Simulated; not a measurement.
We look at the surface energy of the Al(111) slab, the mean of its two faces. Reaction: 8 Al (fcc) → cell A.

Cell A: a slab of Al (fcc, Fm-3m) cut along (111), 8 atoms, hexagonal cell of 2.86 Å (7.1 Å²), symmetry P-3m1, 16.4 Å thick under 16 Å of vacuum, in-plane vectors held at the crystal's; planes from bottom to top: Al × 8; all atoms within 0.5 Å of the crystal's sites, so no reconstruction; spin state with PBE: run without spin, k-point mesh 18×18×1.
```
Al
1.0
    2.85750     0.00000     0.00000
    1.42875     2.47466     0.00000
    0.00000     0.00000    32.33196
Al
8
Direct
  0.66667   0.66667   0.24657
  0.00000   0.00000   0.31957
  0.33333   0.33333   0.39155
  0.66667   0.66667   0.46384
  0.00000   0.00000   0.53616
  0.33333   0.33333   0.60845
  0.66667   0.66667   0.68043
  0.00000   0.00000   0.75343
```

Reference: Al (fcc, Fm-3m), 1 atom in the cell, a perfect crystal on lattice vectors that match the other cells', k-point mesh 18×18×20 on the run's own vectors.

All numbers come from an electronic-structure code, plane waves with PAW, the program's default PAW set, cutoff 420 eV, 500 eV for r2SCAN. The structures are at rest with PBE, within the held lattices; other levels are single points on them. Neutral cells; Fermi-Dirac smearing of at most 0.10 eV in the solids, energies taken to zero width. The lattices are those relaxed with PBE, so at other levels the solids can be strained, which adds to the spread. A dispersion term (D3(BJ), or D4 for r2SCAN) was computed beside these levels and is taken off wherever the name lacks it. Static lattices, no vibrational contributions. The structures are the rest points that the relaxations reached, not proven lowest. Values are for these cell sizes.

Predict the value from r2SCAN.

0.92 J/m², for 8 Al (fcc) → cell A.

List the value at the remaining levels and say how far they part.


```csv
Method,value (J/m²),less r2SCAN
PBE+D3(BJ),1.19,0.27
r2SCAN+D4,1.07,0.15
```

The levels span 0.27 J/m², from r2SCAN (0.92) to PBE+D3(BJ) (1.19).
